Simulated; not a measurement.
Base system: MgTe in the zinc blende structure (space group F-43m, No. 216; a = 6.5094 Å). Axes: x, y, z lie along the cube axes.

Computed with Kohn–Sham DFT with the PBE functional, run with PAW and 420 eV plane waves, no SOC.

Strains are applied to the cell and any free atomic positions relax; under biaxial strain the out-of-plane vector relaxes too.

One change was made to it. Results:

The band gap drops by 0.04 eV (2.33 eV → 2.29 eV); the electron mass stays 0.17 mₑ (at Γ); the valence-band top at Γ (three highest levels, from the VBM) becomes 0.00, -0.03, -0.03 eV (base: 0.00, 0.00, 0.00 eV).

Question: Name the change that was made.
A. biaxial strain +3.00 %, plane normal [001], relaxed out of plane
B. biaxial strain +1.50 %, plane normal [001], relaxed out of plane
C. biaxial strain +0.50 %, plane normal [001], relaxed out of plane
D. biaxial strain −1.00 %, plane normal [001], relaxed out of plane
E. biaxial strain +2.50 %, plane normal [001], relaxed out of plane

Answer: C, biaxial strain +0.50 %, plane normal [001], relaxed out of plane. For comparison, the band gap in the other runs: biaxial strain +3.00 %, plane normal [001], relaxed out of plane gives 2.12 eV; biaxial strain +2.50 %, plane normal [001], relaxed out of plane gives 2.15 eV; biaxial strain −1.00 %, plane normal [001], relaxed out of plane gives 2.34 eV; biaxial strain +1.50 %, plane normal [001], relaxed out of plane gives 2.22 eV.

Spin-orbit coupling, missing from the scalar runs, can matter with Te. Effective masses come from finite differences of ±0.01 Å⁻¹. No phonon test of stability was made.
